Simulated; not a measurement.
A 37-atom cell of Cl interstitial in TiAl (P4/mmm), charge 0, off equilibrium (a step of a relaxation). Calculation: PBE, PAW (plane waves to 420 eV). 4×4×5 shifted k-points, no spin polarisation. The relaxation began from host sites. No random moves were made, so the site's symmetry is held. Other starts of this defect can end lower.

```
37
Lattice="8.468 0.000 0.000 0.000 8.468 0.000 0.000 0.000 8.153" Properties=species:S:1:pos:R:3 pbc="T T T"
Ti     1.221     1.411     2.192
Al    -0.177    -0.073     0.000
Ti     1.221     1.411     5.961
Al    -0.075    -0.055     4.077
Ti     1.431     4.248     2.056
Al    -0.177     2.895     0.000
Ti     1.431     4.248     6.097
Al    -0.075     2.877     4.077
Ti     1.431     7.042     2.056
Al     0.009     5.645     0.000
Ti     1.431     7.042     6.097
Al     0.008     5.645     4.077
Ti     4.199     1.411     1.996
Al     3.165    -0.403     0.000
Ti     4.199     1.411     6.157
Al     2.791     0.019     4.077
Ti     4.272     4.258     2.167
Al     3.165     3.225     0.000
Ti     4.272     4.258     5.986
Al     2.791     2.803     4.077
Ti     4.272     7.032     2.167
Al     2.789     5.645     0.000
Ti     4.272     7.032     5.986
Al     2.794     5.645     4.077
Ti     6.959     1.411     2.094
Al     5.649    -0.002     0.000
Ti     6.959     1.411     6.059
Al     5.615     0.023     4.077
Ti     7.062     4.244     2.037
Al     5.649     2.824     0.000
Ti     7.062     4.244     6.116
Al     5.615     2.800     4.077
Ti     7.062     7.046     2.037
Al     5.598     5.645     0.000
Ti     7.062     7.046     6.116
Al     5.705     5.645     4.077
Cl     1.843     1.411     0.000
```

**Question.** Which atoms (counted from 1) feel the largest forces, and how much energy is released from this step to the end of the relaxation?

**Answer.** 
```tsv
atom	Fx	Fy	Fz	size (eV/Å)
Cl37	0.50	0.00	0.00	0.50
Ti1	0.30	0.00	0.31	0.43
Ti3	0.30	0.00	-0.31	0.43
Al14	-0.20	-0.12	0.00	0.24
Al18	-0.20	0.12	0.00	0.24
```
From this step on, relaxation lowers the energy by 0.15 eV.
